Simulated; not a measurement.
System: ZnTe (within 0.1 Å of F-43m, No. 216, 6 atoms in the cell; start mp-571195). Method: r²SCAN (PAW).

The input as run:

Input:
```yaml
crystal:
  lattice:
    - [4.3238826646, 0.0, 0.0]
    - [-2.1619413323, 3.7445922305, 0.0]
    - [0.0, 0.0, 10.5909363996]
  atoms:
    - { symbol: Zn, position: [0.6666732566, 0.666583417, 0.6933331034] }
    - { symbol: Zn, position: [0.333416583, 0.0000898397, 0.0266664367] }
    - { symbol: Zn, position: [0.9999101603, 0.3333267434, 0.3599997701] }
    - { symbol: Te, position: [0.6665941243, 0.6666520236, 0.4433268966] }
    - { symbol: Te, position: [0.3333479764, 0.9999421007, 0.7766602299] }
    - { symbol: Te, position: [0.0000578993, 0.3334058757, 0.1099935633] }
basis:
  ecutwfc: 560
  ecutrho_ratio: 4
  xc_grid: 3
kpoints:
  mp_grid: { grid: [12, 12, 4] }
  band_path:
    path:
      - [0.0, 0.0, 0.0]
      - [0.0625, 0.0, 0.0]
      - [0.125, 0.0, 0.0]
      - [0.1875, 0.0, 0.0]
      - [0.25, 0.0, 0.0]
      - [0.3125, 0.0, 0.0]
      - [0.375, 0.0, 0.0]
      - [0.4375, 0.0, 0.0]
      - [0.5, 0.0, 0.0]
      - [0.458333, 0.083333, 0.0]
      - [0.416667, 0.166667, 0.0]
      - [0.375, 0.25, 0.0]
      - [0.333333, 0.333333, 0.0]
      - [0.296296, 0.296296, 0.0]
      - [0.259259, 0.259259, 0.0]
      - [0.222222, 0.222222, 0.0]
      - [0.185185, 0.185185, 0.0]
      - [0.148148, 0.148148, 0.0]
      - [0.111111, 0.111111, 0.0]
      - [0.074074, 0.074074, 0.0]
      - [0.037037, 0.037037, 0.0]
      - [0.0, 0.0, 0.25]
      - [0.0, 0.0, 0.5]
      - [0.0625, 0.0, 0.5]
      - [0.125, 0.0, 0.5]
      - [0.1875, 0.0, 0.5]
      - [0.25, 0.0, 0.5]
      - [0.3125, 0.0, 0.5]
      - [0.375, 0.0, 0.5]
      - [0.4375, 0.0, 0.5]
      - [0.5, 0.0, 0.5]
      - [0.458333, 0.083333, 0.5]
      - [0.416667, 0.166667, 0.5]
      - [0.375, 0.25, 0.5]
      - [0.333333, 0.333333, 0.5]
      - [0.296296, 0.296296, 0.5]
      - [0.259259, 0.259259, 0.5]
      - [0.222222, 0.222222, 0.5]
      - [0.185185, 0.185185, 0.5]
      - [0.148148, 0.148148, 0.5]
      - [0.111111, 0.111111, 0.5]
      - [0.074074, 0.074074, 0.5]
      - [0.037037, 0.037037, 0.5]
      - [0.5, 0.0, 0.25]
      - [0.333333, 0.333333, 0.25]
      - [0.333333, 0.333333, -0.25]
      - [0.333333, 0.333333, -0.5]
    npoints: 1
hamiltonian:
  xc: r2scan
  dispersion: none
  pseudopotentials: { paw: { folder: ./paw }, kind: paw }
scf:
  occupations: { method: fermi_dirac, width: 0.01 }
  convergence: { dr2_threshold: 0.0000000006 }
output:
  forces: true
  stress: true
  eigenvalues: true
  write_bands: true
```

The run printed, among other lines:

```
Crystal: 6 atoms, lattice volume = 171.480 Å³
Basis set: ecut = 560 eV, 5219 PW (Γ), exchange–correlation on 108×108×270 points (27 copies of the dense FFT grid, shifted against one another)
Bands: 51, of which v1, the nominal top of the filled ones, is band 42 counted from 1 (41 counted from 0)
Symmetry: 3 space group operations
Space group: P31 (ITA 144), of the structure as read, at distance tolerance 5.6e-5 Å
k-points: 102 of 576 (time reversal used)
Initial density: superposition of atomic densities (chi_scale 0.1, normalization cell, long waves kept (reshape's long-wave potential 0.00 eV rms))
Functional: x = r2scan, c = r2scan; τ floored in thin density (d = 2e-4 eV/Å³)
SCF iter   1: F=—  HF=-30965.032809 eV  |F-HF|=—  |Δ(HF+E_count)|=         —  Δρ=3.74e-2  dr2=1.17e0  dr2_τ=1.65e-2
SCF iter   2: F=—  HF=-30965.091197 eV  |F-HF|=—  |Δ(HF+E_count)|=   5.84e-2  Δρ=1.33e-2  dr2=1.98e-1  dr2_τ=2.92e-3
  ...
SCF iter   9: F=—  HF=-30965.152523 eV  |F-HF|=—  |Δ(HF+E_count)|=   1.29e-7  Δρ=1.94e-6  dr2=5.93e-9  dr2_τ=1.27e-10
SCF iter  10: F=-30965.152523 eV  HF=-30965.152523 eV  |F-HF|=1.13e-10  |Δ(HF+E_count)|=   6.20e-9  Δρ=3.77e-7  dr2=2.93e-10  dr2_τ=1.51e-12
SCF 1 converged in 10 iterations: F = -30965.152523 eV  dr2 = 2.93e-10
SCF converged after 10 iterations
Free energy (F): -30965.152523 eV
Internal energy: -30965.152523 eV  (E = F + TS)
E sigma→0 (E₀):  -30965.152523 eV
Fermi energy:    7.531416 eV
--- Forces (eV/Å), atoms counted from 1 ---
  atom   1  Zn    -0.00014025     0.00041318    -0.00015182
  atom   2  Zn    -0.00028770    -0.00032805    -0.00015182
  atom   3  Zn     0.00042795    -0.00008513    -0.00015182
  atom   4  Te    -0.00008631     0.00013357     0.00015194
  atom   5  Te    -0.00007252    -0.00014153     0.00015194
  atom   6  Te     0.00015883     0.00000796     0.00015194
--- Stress (GPa, compression-positive) ---
       -0.000197      -0.000000       0.000000
        0.000000      -0.000197       0.000000
        0.000000       0.000000       0.001094
  P = ⅓ Tr σ = 0.0002 GPa (0.002 kbar)
```

The PAW data were made under PBE.

Cost on a shared machine: around 110 core-seconds (rough).

A start named mp-… is a Materials Project structure, which need not be a measured phase.
